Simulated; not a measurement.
# Energy of GaSb (space group No. 225) less that of zinc-blende GaSb, by level of theory

No measured value is used here.

Problem. Put these levels in order of the energy of GaSb (space group No. 225) less that of zinc-blende GaSb that they give for GaSb, smallest first: PBE, PBE-D3(BJ), PBEsol.

Solution. PBE-D3(BJ) (132 meV/atom), PBEsol (151 meV/atom), PBE (211 meV/atom)

Each level is taken at its own relaxed cell. No. 225 is the rock-salt structure; the PBEsol and PBE-D3(BJ) cells are rhombohedral (No. 166), but almost exactly rock salt. The program's density-functional and Hartree–Fock values are scalar-relativistic unless marked +SOC, with PAW data made under PBE.
